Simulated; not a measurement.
Worked example: self-consistent single point of LuIn3 (Pm-3m, 4 atoms in the cell) in the unnamed code.

Level of theory: PBEsol, default PAW files made with PBE (plane waves; the unnamed code).

```
CELL_PARAMETERS angstrom
      4.55260     0.00000     0.00000
      0.00000     4.55260     0.00000
      0.00000     0.00000     4.55260
ATOMIC_POSITIONS crystal
  Lu 0.00000 0.00000 0.00000
  In 0.00000 0.50000 0.50000
  In 0.50000 0.00000 0.50000
  In 0.50000 0.50000 0.00000
```

Reference input (self-consistent single point, DFT, PBEsol, plane waves, default PAW files made with PBE): kpoints.mp_grid.grid = 6 6 6; hamiltonian.xc = pbesol; hamiltonian.pseudopotentials = {kind: paw} (the program's default PAW files); scf.occupations.method = fermi_dirac; scf.occupations.width = 0.01 Ry. This run's input differs from it in these lines:

Unnamed-code input:
```diff
@@ -12,3 +12,3 @@
 kpoints:
-  mp_grid: { grid: [6, 6, 6] }
+  mp_grid: { grid: [12, 12, 12] }
 hamiltonian:
```

Output (repeated stretches shortened):

```
SCF iter   1: F=—  HF=-31189.283060 eV  |F-HF|=—  |Δ(HF+E_count)|=         —  Δρ=3.59e-3  dr2=1.92e-2  ethr=1.77e-3  ⟨swp⟩=7.6  Hψ=15356  notcnv=0  defer=5
all-band conjugate gradients solve this SCF's bands
preconditioner: auto → Kerker (q_TF=auto, 2.557 Å⁻¹)
SCF iter   2: F=—  HF=-31189.274087 eV  |F-HF|=—  |Δ(HF+E_count)|=   8.97e-3  Δρ=1.89e-3  dr2=7.34e-3  ethr=3.01e-5  ⟨swp⟩=2.0  Hψ=6491  notcnv=0
   [... lines left out ...]
SCF iter   5: F=—  HF=-31189.272172 eV  |F-HF|=—  |Δ(HF+E_count)|=   4.06e-4  Δρ=2.03e-4  dr2=3.02e-5  ethr=6.76e-7  ⟨swp⟩=3.0  Hψ=7152  notcnv=0
SCF iter   6: F=—  HF=-31189.272161 eV  |F-HF|=—  |Δ(HF+E_count)|=   1.10e-5  Δρ=4.84e-5  dr2=2.72e-6  ethr=4.72e-8  ⟨swp⟩=2.0  Hψ=5924  notcnv=0
SCF iter   7: F=—  HF=-31189.272160 eV  |F-HF|=—  |Δ(HF+E_count)|=   1.08e-6  Δρ=1.36e-5  dr2=1.95e-7  ethr=4.26e-9  ⟨swp⟩=2.3  Hψ=6821  notcnv=0
SCF iter   8: F=-31189.272160 eV  HF=-31189.272160 eV  |F-HF|=3.15e-8  |Δ(HF+E_count)|=   8.52e-8  Δρ=4.46e-6  dr2=2.35e-8  ethr=1.56e-10  ⟨swp⟩=8.2  Hψ=20033  notcnv=0
SCF 1 converged in 8 iterations: F = -31189.272160 eV  dr2 = 2.35e-8
Free energy (F): -31189.272160 eV
Internal energy: -31189.170118 eV  (E = F + TS)
E sigma→0 (E₀):  -31189.221139 eV
Entropy (-TS):   -0.102042 eV (-25.510 meV/atom)
Fermi energy:    13.085972 eV
--- Forces (eV/Å), atoms counted from 1 ---
  atom   1  Lu    -0.00000000    -0.00000000     0.00000000
   [... zero for the other atoms too ...]
--- Stress (GPa, compression-positive) ---
       -1.256298       0.000000       0.000000
        0.000000      -1.256298       0.000000
        0.000000       0.000000      -1.256298
  P = ⅓ Tr σ = -1.2563 GPa (-12.563 kbar)
  The stress holds the Pulay correction. Without it, at fixed plane waves, as pw.x and ABINIT print it: P = -1.3013 GPa
```

The run converged in 8 iterations. Against the reference run the free energy rises by 9.4 meV/atom and the pressure moves little (-1.16 to -1.26 GPa).

The starting cell comes from a database of published, mostly measured structures (it also holds non-ambient and calculated ones), without a prior relaxation at this level. The unnamed code's pressure includes its estimate of the finite-basis (Pulay) stress.
